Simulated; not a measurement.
Results of LDA (plane waves, PAW) for SiO2 (Fd-3m, No. 227, 6 atoms in the cell; start mp-8352; a measured phase of this formula has another space group).

Run with plane-wave cutoff 520 eV, 8×8×8 k mesh, Fermi–Dirac smearing 0.01 eV, scalar-relativistic PAW data made under PBE.

Cell (relaxed at this level):

Space group Fd-3m, origin choice 1 (No. 227); a = 7.380 Å, b = 7.380 Å, c = 7.380 Å, α = 90.00°, β = 90.00°, γ = 90.00°

```
atom  site  symmetry       x       y       z
----  ----  --------  ------  ------  ------
Si      8b      -43m  0.5000  0.5000  0.5000
O      16d      .-3m  0.6250  0.6250  0.6250
```
(The calculation used a cell of 6 atoms; values per cell refer to that cell.)

Task: What does this level give for the band gap and smallest direct gap on the k points sampled?

Result: 
* **band gap**: 5.33 eV
* **smallest direct gap on the k points sampled**: 5.34 eV

Computed values are for the static lattice.

A start named mp-… is a Materials Project structure, which need not be a measured phase.
